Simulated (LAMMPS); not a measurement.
System: a symmetric tilt boundary about [1-10] in HgS (zinc blende), boundary plane (332).

All values are model results, not measurements: classical MD, pair style sw, file CdTeZnSeHgS0.sw, run in LAMMPS.

Σ11, energy 0.48 J/m² at 0 K; heated in steps, 60 ps sampled at each, free outer surfaces; steps at which the grains lost their order are left out.

| T (K) | disordered width (Å) | disordered share in the grains |
|---|---|---|
| 550 | 1.8 | 0.00 |
| 770 | 2.8 | 0.00 |
| 880 | 3.3 | 0.01 |
| 990 | ___ | 0.03 |
| 1067 | ___ | 0.05 |

Problem. What belongs in the gaps?

Solution. 
- 1067, disordered width (Å): 4.3
- 990, disordered width (Å): 3.8
